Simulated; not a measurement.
Starting geometry of a relaxation of a model of amorphous Si21Ge3O47, as a machine-learned potential (CHGNet) left it. It is a model cell: composition and starting density were chosen by hand, and all elements were melted together. Formal charges leave 2 electrons over.

```xyz
71
Lattice="10.0835 0.0000 0.0000 0.0000 10.0835 0.0000 0.0000 0.0000 10.0835" Properties=species:S:1:pos:R:3 pbc="T T T"
Si     7.9046     2.2444     7.2790
Si     5.1088     8.9171     0.5755
Si     7.5624     9.2807     2.5562
Si     7.8896     4.3869     5.3379
Si     2.4367     9.6668    10.0720
Si     3.3017     6.8945     4.5798
Si     0.2072     1.0307     5.4074
Si    10.0466     8.0161     0.9974
Si     8.8468     3.5442    10.0482
Si     1.0252     6.0423     3.0454
Si     4.4409     8.7745     8.0112
Si     1.5051     2.9130     3.4425
Si     6.3646     6.6402     3.8296
Si     2.7364     2.2480     5.9702
Si     5.4115     0.9339     6.2731
Si     0.7740     8.1564     5.1788
Si     1.3339     5.0604     9.5394
Si     2.7531     4.9383     7.0860
Si     6.1589     4.3283     1.5626
Si     1.3295     2.3226     0.5608
Si     6.7781     2.0673     3.5885
Ge     7.8333     7.6309     8.8393
Ge     4.2261     6.0145     9.5783
Ge     9.7592     6.0473     6.9975
O      6.3650     9.3447     1.4706
O      0.3091     2.0136     4.1070
O      9.8042     2.5247     0.8156
O      2.6266     6.3731     3.1781
O      7.6019     4.1058     0.8043
O      4.5831     7.1537     8.0650
O      7.6462     0.7465     3.1020
O      4.8559     9.4847     6.5746
O      4.8777     7.1153     4.3243
O      7.2914     3.6202     6.6414
O      3.0714     5.7827     5.7576
O      2.8202     2.7578     4.4098
O      2.9216     9.1416     8.5868
O      5.9373     2.9076     2.4339
O      0.2701     6.9550     4.1853
O      8.2168     6.1894     7.7972
O      0.2921     6.5475     1.6797
O      5.8218     1.3724     4.7409
O      7.1954     8.0390     3.5809
O      1.7073     1.0058     9.8048
O      0.0186     9.5701     4.8939
O      7.7952     3.2396     4.1661
O      2.4448     6.1024     0.0164
O      8.3987     2.6494     8.7639
O      4.8400     7.3136     0.6417
O      8.9999     8.9054     1.8808
O      2.0139     2.2996     2.0286
O      7.0848     5.7626     5.0123
O      4.1645     1.9186     6.6359
O      5.0156     4.6508     0.4535
O      2.4181     8.2142     5.0519
O      3.7560     9.7633     0.9654
O      1.3068     5.5602     7.8679
O      0.2629     7.6638     6.6559
O      9.1244     1.5609     6.4179
O      9.7951     4.8589     9.6807
O      6.6740     1.1796     7.2796
O      2.0950     3.5080     6.7548
O      6.3191     5.6230     2.5621
O      1.3766     8.7754     0.8288
O      1.9144     3.5627     9.7640
O      9.4481     4.8282     5.7574
O      3.8960     4.8067     8.1885
O      9.4728     7.7745     9.5805
O      5.4938     9.3900     9.1274
O      0.9014     4.4256     3.2198
O      1.6658     1.0338     6.1580
```

Level of theory: PBE, scalar-relativistic without spin-orbit coupling (plane waves to 420 eV, PAW). Sampling: the zone centre alone; Fermi-Dirac width 0.02 eV; no spin polarisation. The cell may change its volume and shape.

Neighbours within Si-Si 2.60 Å, Si-Ge 2.70 Å, Si-O 1.92 Å, Ge-Ge 2.81 Å, Ge-O 2.23 Å, O-O 1.58 Å count as bonded. Two cations that share two anions don't count as bonded, nor two that share one unless they lie closer than Si-Si 2.38 Å, Si-Ge 2.47 Å, Ge-Ge 2.57 Å.

Task: What does the relaxation do?

Result: The energy falls by 11 meV/atom in 15 steps, and the largest force component goes from 0.64 to 0.023 eV/Å. Self-consistency was reached. The volume changes by +1.3 %, to 1038.3 Å³ (the energy change holds a step of up to some meV/atom where a fresh plane-wave basis is taken at the new cell). Stress components of up to 0.1 GPa stay. Mean coordination at one set of cut-offs (metal atoms count anions alone where O, N, F or Cl are present): Si 4.00 to 4.00, Ge 3.67 to 3.67, O 2.02 to 2.02. A later run seeded with moments lost them.

Task: Which 6 atoms move most, and how (Å, apart from the cell's own change and a common shift)?

Result: 
```tsv
atom	dx	dy	dz
Ge22	0.03	-0.73	0.53
O65	-0.08	0.10	0.25
O51	-0.18	-0.11	0.10
O47	-0.15	0.12	-0.13
O58	0.16	-0.09	-0.14
O56	0.13	0.12	-0.11
```
